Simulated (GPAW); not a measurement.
Input and output of a self-consistent single point for Tl (P-1, 2 atoms in the cell) (GPAW).

Method of the run: PBE, GPAW PAW datasets PBE (gpaw-data 1.0.1) (plane waves; GPAW 25.7.0).

The change in words: atoms moved at random. Reference geometry:
```
Tl
1.0
    1.71651    -2.97308     0.00000
    1.71651     2.97308     0.00000
    0.00000     0.00000     5.47694
Tl
2
Direct
  0.33333   0.66667   0.25000
  0.66667   0.33333   0.75000
```

Reference input (self-consistent single point, DFT PBE, plane waves, GPAW PAW datasets PBE (gpaw-data 1.0.1)): mode = pw; ecut = 600 eV; xc = PBE; kpts = 8 8 4; mesh shift (steps) = 0 0 0; occupations.name = methfessel-paxton; occupations.width = 0.05 eV; occupations.order = 0; nbands = -8; convergence.forces = 0.001 eV/Å; symmetry.symmorphic = false; symmetry.tolerance = 0.0005. This run's input differs from it in these lines:

```diff
@@ -8,4 +8,4 @@
                     [0.000000, 0.000000, 5.476944]],
-              positions=[[1.716506, 0.991025, 1.369236],
-                         [1.716506, -0.991025, 4.107708]],
+              positions=[[1.704829, 0.999515, 1.376597],
+                         [1.728183, -0.999515, 4.100347]],
               pbc=True)
```

Output, abridged:

```
     iter     time        total  log10-change:
                         energy   eigst   dens  force
iter:   1 --:--:--    -4.919899
iter:   2 --:--:--    -4.911752   -2.24  -1.66
iter:   3 --:--:--    -4.847303   -2.15  -1.69
iter:   4 --:--:--    -4.856691   -2.75  -2.11
iter:   5 --:--:--    -4.852326c  -2.85  -2.31
iter:   6 --:--:--    -4.847710c  -3.87  -2.56
iter:   7 --:--:--    -4.847490c  -5.01  -3.12
iter:   8 --:--:--    -4.847568c  -4.67  -3.22
iter:   9 --:--:--    -4.847535c  -5.99  -3.51
iter:  10 --:--:--    -4.847526c  -5.81  -3.75
iter:  11 --:--:--    -4.847527c  -6.29  -4.02c
iter:  12 --:--:--    -4.847524c  -6.97  -4.10c
iter:  13 --:--:--    -4.847525c  -7.49c -4.46c
iter:  14 --:--:--    -4.847524c  -8.01c -4.58c -3.12c
Converged after 14 iterations.

Dipole moment: (-0.000000, 0.000000, -0.000000) |e|*Ang

Energy contributions relative to reference atoms: (reference = -1100089.960543)

Kinetic:        +12.539213
Potential:      -11.006260
External:        +0.000000
XC:              -6.554970
Entropy (-ST):   -0.003812
Local:           +0.176399
SIC:             +0.000000
--------------------------
Free energy:     -4.849430
Extrapolated:    -4.847524

Showing only first 2 kpts
 Kpt  Band  Eigenvalues  Occupancy
  0    11      2.51314    2.00000
  0    12      4.57405    2.00000
  0    13     15.53804    0.00000
  0    14     15.62873    0.00000

  1    11      0.69268    2.00000
  1    12      7.08352    2.00000
  1    13     15.36997    0.00000
  1    14     15.82788    0.00000

Fermi level: 7.56427

No gap
No difference between direct/indirect transitions
Energy (eV): -4.847524

Forces in eV/Ang:
  0 Tl   -0.01868    0.01345   -0.05222
  1 Tl    0.01868   -0.01345    0.05222

Stress tensor:
    -0.029168     0.000977    -0.000002
     0.000977    -0.027803     0.000008
    -0.000002     0.000008    -0.027211
Stress (GPa, Voigt): [-4.6732e+00 -4.4545e+00 -4.3597e+00  1.2000e-03 -4.0000e-04  1.5650e-01]
```

The run converged in 14 iterations. GPAW prints stress with tension positive. Against the reference run the free energy is nearly the same (within 1 meV/atom), the pressure hardly changes (4.48 to 4.50 GPa) and the largest force goes from 0.000 to 0.057 eV/Å. Along z the forces pull the atoms back to their hcp sites, but in the plane they push them further away, which also keeps the energy change small. The 8 × 8 × 4 mesh is coarse for a metal with this narrow smearing and wasn't tested for convergence, so this is no evidence that hcp Tl is unstable.

The starting cell has typed, rounded lattice constants, without a prior relaxation at this level. Its lattice was rescaled by a random factor within 2.5 % of one. For this run, on top of that: atoms moved at random. With a pressure of about 4 GPa the cell is away from its equilibrium volume at this level.

Cost on one core of a shared machine: roughly 70 s.
